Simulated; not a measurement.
Strongest site found for S on several surfaces, against ⅛ S8(g).

Method: PBE (plane waves to 420 eV, PAW).

Counted are starts at which the adsorbate stayed whole and on top. Thin slabs; no dispersion, zero-point or thermal terms; negative values mean binding.

```json
[
 {"surface, area an adsorbate": "hcp Co, ferromagnetic (0001), 5 Å²", "bonded to": "3 Co", "E_ads (eV)": "0.10", "shortest bond to the host (Å)": "2.23"},
 {"surface, area an adsorbate": "bcc W (110), 7 Å²", "bonded to": "3 W", "E_ads (eV)": "-1.66", "shortest bond to the host (Å)": "2.33"},
 {"surface, area an adsorbate": "hcp Co, ferromagnetic (0001), 11 Å²", "bonded to": "3 Co", "E_ads (eV)": "[?]", "shortest bond to the host (Å)": "2.20"},
 {"surface, area an adsorbate": "hcp Ru (0001), 26 Å²", "bonded to": "3 Ru", "E_ads (eV)": "[?]", "shortest bond to the host (Å)": "2.32"},
 {"surface, area an adsorbate": "fcc Pd (111), 27 Å²", "bonded to": "3 Pd", "E_ads (eV)": "[?]", "shortest bond to the host (Å)": "2.25"},
 {"surface, area an adsorbate": "fcc Ag (111), 7 Å²", "bonded to": "3 Ag", "E_ads (eV)": "0.58", "shortest bond to the host (Å)": "2.71"},
 {"surface, area an adsorbate": "fcc Pd (111), 7 Å²", "bonded to": "3 Pd", "E_ads (eV)": "[?]", "shortest bond to the host (Å)": "2.43"}
]
```

Fill in the missing entries.


- hcp Co, ferromagnetic (0001), 11 Å², E_ads (eV): -1.29
- hcp Ru (0001), 26 Å², E_ads (eV): -2.67
- fcc Pd (111), 27 Å², E_ads (eV): -1.90
- fcc Pd (111), 7 Å², E_ads (eV): -0.12
